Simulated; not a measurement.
Thermal properties of zinc blende CdTe at 300 K from quasi-harmonic approximation (plane waves, PAW), for several functionals and conditions. The first row is the reference, at zero pressure. Dynamical quadrupoles are not included in the interpolation of the phonons between the solved wave vectors. Spin-orbit coupling is not included.

```tsv
run	q mesh / k mesh	V (Å³/atom)	α_L (10⁻⁶/K)	bulk modulus B_T (GPa)	γ	C_P (J/mol/K)
LDA	5×5×5 / 10×10×10	33.07	5.2	42.8	0.54	48.7
PBEsol (phonon mesh 4×4×4)	4×4×4 / 8×8×8	34.35	…	…	0.58	48.9
r2SCAN (phonon mesh 3×3×3)	3×3×3 / 9×9×9	35.45	6.1	37.2	0.60	48.9
```

**Question.** What belongs in the gaps?

**Answer.** 
- PBEsol (phonon mesh 4×4×4), α_L (10⁻⁶/K): 6.0
- PBEsol (phonon mesh 4×4×4), bulk modulus B_T (GPa): 38.1

The crystal is held in this phase throughout; melting and phase transitions are not modelled.

The PAW data sets were generated under PBE and serve the other functionals too.

The program is a quantum-chemistry and plane-wave code.
